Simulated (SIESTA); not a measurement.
A user runs SIESTA on Hf₃Al₃C₅ (P6_3/mmc, 22 atoms in the cell) and asks whether the run is sound. The aim is a self-consistent single point with DFT, LDA PW92, numerical atomic orbitals DZP, PseudoDojo LDA standard norm-conserving potentials (rewritten from UPF to PSML).

This input was run:

```
# files in the folder: Hf.psml Al.psml C.psml (PseudoDojo LDA standard)
SystemName  hf3al3c5
SystemLabel hf3al3c5

NumberOfAtoms                22
NumberOfSpecies              3
%block ChemicalSpeciesLabel
  1 72 Hf
  2 13 Al
  3 6 C
%endblock ChemicalSpeciesLabel
LatticeConstant              1.0 Bohr
%block LatticeVectors
     6.301263417    0.000000000    0.000000000
    -3.150630763    5.457054727    0.000000000
     0.000000000    0.000000000   51.995273857
%endblock LatticeVectors
AtomicCoordinatesFormat      Fractional
%block AtomicCoordinatesAndAtomicSpecies
     1.667244334    0.962582037    2.597113854  1
    -0.000001334    1.925166963   24.917600146  1
    -0.000001334    1.925166963   16.354470854  1
     1.667244334    0.962582037   11.160243146  1
     0.000000000    0.000000000   13.757357000  1
     0.000000000    0.000000000    0.000000000  1
    -0.000001334    1.925166963    8.901285126  2
     1.667244334    0.962582037   18.613428874  2
     1.667244334    0.962582037   22.658642126  2
    -0.000001334    1.925166963    4.856071874  2
     0.000000000    0.000000000    6.878678500  2
     0.000000000    0.000000000   20.636035500  2
     1.667244334    0.962582037   15.124012844  3
    -0.000001334    1.925166963   12.390701156  3
    -0.000001334    1.925166963    1.366655844  3
     1.667244334    0.962582037   26.148058156  3
     0.000000000    0.000000000    9.606212099  3
     0.000000000    0.000000000   17.908501901  3
     0.000000000    0.000000000   23.363569099  3
     0.000000000    0.000000000    4.151144901  3
    -0.000001334    1.925166963    6.878678500  3
     1.667244334    0.962582037   20.636035500  3
%endblock AtomicCoordinatesAndAtomicSpecies

XC.functional                LDA
XC.authors                   PW92
PAO.BasisSize                DZP
PAO.EnergyShift              0.005 Ry
MeshCutoff                   300 Ry
%block kgrid.MonkhorstPack
    6   0   0  0.0
    0   6   0  0.0
    0   0   1  0.0
%endblock kgrid.MonkhorstPack
OccupationFunction           FD
ElectronicTemperature        0.1 eV

MaxSCFIterations             150
SCF.Mixer.Method             Pulay
SCF.Mixer.Weight             0.2
SCF.Mixer.History            8
SCF.DM.Tolerance             1.0E-05
Diag.ParallelOverK           true
WriteForces                  true
```

Output (repeated stretches shortened):

```
reinit: Reading from file input.fdf

reinit: System Name: hf3al3c5
reinit: System Label: hf3al3c5

coor:   Atomic-coordinates input format  =     Fractional

siesta: Atomic coordinates (Bohr) and species
siesta:      7.47301   5.25286 135.03765  1        1
   [... lines left out ...]
siesta: WARNING: Atoms  4954106122 too close: rij =
[... 2697059 characters left out ...]
8769 too close: rij =    0.353457 Ang
siesta: WARNING: Atoms110637111111 too close: rij =    0.249527 Ang
siesta: WARNING: Atoms110640129774 too close: rij =    0.353457 Ang
siesta: WARNING: Atoms110656134119 too close: rij =    0.318893 Ang
siesta: WARNING: Atoms110657128791 too close: rij =    0.353457 Ang
siesta: WARNING: Atoms110659111133 too close: rij =    0.249527 Ang
siesta: WARNING: Atoms110662129796 too close: rij =    0.353457 Ang
   [... 2721 lines left out ...]
siesta: WARNING: Atoms140513140987 too close: rij =    0.249527 Ang
siesta: WARNING: Atoms140535141009 too close: rij =    0.249527 Ang
siesta: WARNING: Atoms140557141031 too close: rij =    0.249527 Ang
siesta: WARNING: Atoms140579141053 too close: rij =    0.249527 Ang
siesta: WARNING: Atoms140601141075 too close: rij =    0.249527 Ang
new_DM -- step:     1
Initializing Density Matrix...

Attempting to read DM from file... Failed...
DM filled with atomic data:

InitMesh: MESH = 32 x 32 x 288 = 294912
InitMesh: Mesh cutoff (required, used) =   300.000   302.801 Ry

stepf: Fermi-Dirac step function
        iscf     Eharris(eV)        E_KS(eV)     FreeEng(eV)     dDmax    Ef(eV) dHmax(eV)
   scf:    1     2494.982895    -1424.551028    -1424.640215193.018823-13.715105302.330060
   scf:    2    96794.002316    27945.291038    27945.174982167.287828-13.479460**********
   scf:    3    56387.661301     9826.188761     9826.082108 31.747454-12.291176918.051373
   scf:    4     7759.118759      161.160387      160.984013 62.109298-12.672727438.954706
   scf:    5    -3111.837829    -2911.656529    -2911.911604  6.716891 -9.417403 88.475156
   scf:    6    -1276.649533    -2436.398789    -2436.615969 27.140916 -8.063448201.021719
   scf:    7    -1753.885891    -2805.495092    -2805.748678 16.072706 -7.725764147.143584
   [... 20 lines left out ...]
   scf:   28    -3146.184081    -3146.184080    -3146.487653  0.000060 -7.554999  0.000198
   scf:   29    -3146.184081    -3146.184081    -3146.487653  0.000161 -7.555008  0.000373
   scf:   30    -3146.184081    -3146.184081    -3146.487653  0.000048 -7.555010  0.000117
   scf:   31    -3146.184081    -3146.184081    -3146.487653  0.000009 -7.555012  0.000101
SCF Convergence by DM+H criterion
max |DM_out - DM_in|         :     0.0000090375
max |H_out - H_in|      (eV) :     0.0001012041
SCF cycle converged after 31 iterations

Using DM_out to compute the final energy and forces

siesta: E_KS(eV) =            -3146.1841

siesta: E_KS - E_eggbox =     -3146.1841

siesta: Atomic forces (eV/Ang):
     1 -185.025748  -20.193424-2704.122543
     2 1827.465652-3165.178057 6326.673906
     3 1783.380199-3088.767040-9507.349164
   [... 19 lines left out ...]
   Tot   -0.084406    0.119512    0.039655
   Max 9507.349164
   Res 2411.543792    sqrt( Sum f_i^2 / 3N )
   Max 9507.349164    constrained

Stress tensor Voigt[x,y,z,yz,xz,xy] (kbar):    -8871.00   -15293.49   -66181.76      187.86     -326.94     8701.67
   [... lines left out ...]
siesta: FreeEng =     -3146.487653
   [... lines left out ...]
siesta:     5.431154   -9.545444    0.117254
siesta:    -0.204057    0.117252  -41.307406

siesta: Cell volume =        264.943466 Ang**3

siesta: Pressure (static):
siesta:                Solid            Molecule  Units
siesta:           0.20472043         14.57236069  Ry/Bohr**3
siesta:          18.79656362       1337.97249155  eV/Ang**3
siesta:       30115.41502599    2143668.26289874  kBar
```

Task: Can these results be used? Check the input.

Result: The run is not sound. The fault is fractional and Cartesian coordinates mixed up. The same three numbers mean different points as fractional and as Cartesian coordinates. To fix it, make label and numbers agree, by changing either. The run converged in 31 iterations without an error; against the sound input the free energy rises by 368 eV/atom, the pressure goes from -9.36 to 3012 GPa and the largest force goes from 0.247 to 10150 eV/Å. The full log also holds: “siesta: WARNING: Atoms     1 98502 too close: rij =    0.448903 Ang” and “siesta: WARNING: Atoms     2 19136 too close: rij =    0.353457 Ang”.

The sound input it was made from differs as follows (other fixes are possible):
```diff
-SystemName  hf3al3c5
+SystemName  Hf3Al3C5
-AtomicCoordinatesFormat      Fractional
+AtomicCoordinatesFormat      Ang
```

With that input, the run converged in 18 iterations: free energy E − TS -11252.3385 eV; Fermi level (on the code's own zero) -5.61 eV; pressure -9.36 GPa; largest force (vector length) 0.247 eV/Å (DFT, LDA PW92, numerical atomic orbitals DZP, PseudoDojo LDA standard norm-conserving potentials (rewritten from UPF to PSML)).

On the sound input: the starting cell comes from a database of computed structures (which also holds hypothetical and non-ambient phases and stackings), without a prior relaxation at this level. Its lattice was rescaled by a random factor within 2.5 % of one. Values carry the incompleteness of an atom-centred basis. With a pressure of about -9 GPa the cell is away from its equilibrium volume at this level.
